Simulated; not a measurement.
Consider the following.

```xyz
2
Lattice="3.3994 0.0000 0.0000 1.6997 2.9440 0.0000 1.6997 -0.9813 2.7474" Properties=species:S:1:pos:R:3 pbc="T T T"
B      0.0000     0.0000    -0.0026
As     3.3994     0.0000     2.0631
```

No spin polarisation.

Computed with PBEsol, without spin-orbit coupling. Settings: 12×12×12 k-points, 0.05 eV Fermi–Dirac smearing.

Problem. What pressure (mean of the normal stresses, compression positive) does the calculation give?

Solution. -1.98 GPa.

Problem. What is the computed gap character?

Solution. Indirect, Γ → F–Γ (18 % along).

The cells carry an imposed strain or load. No phonon test of stability was made. The cell was made from BAs in the zinc blende structure (space group F-43m, No. 216) by this change: biaxial strain +0.83 %, plane normal [111], relaxed out of plane.
